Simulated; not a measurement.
We consider cubic perovskite PbTiO3 (cubic high-temperature phase), described by PBE (PAW).

Settings: plane-wave cutoff 520 eV, 8×8×8 k mesh, Fermi–Dirac smearing 0.01 eV, no spin polarisation, scalar-relativistic PAW data made under PBE.

The cell is scaled about its equilibrium volume:

```tsv
V (Å³/atom)	P (GPa)	direct gap at Γ (eV)	smallest gap on the k mesh (eV)
11.732	12.29	2.725	1.573
11.982	7.74	2.686	1.605
12.232	3.66	2.645	1.632
12.481	0.00	2.604	1.655
12.731	-3.28	2.562	1.675
12.981	-6.21	2.519	1.690
13.230	-8.85	2.477	1.703
```

The fundamental gap (1.66 eV at the equilibrium volume, with added k points) lies elsewhere than Γ–Γ.

Note: the relaxation could not lower the start's symmetry, so the cell can be a saddle point above a distorted one.

Spin–orbit coupling is not included; with these elements it can move the gap by several tenths of an eV or more.
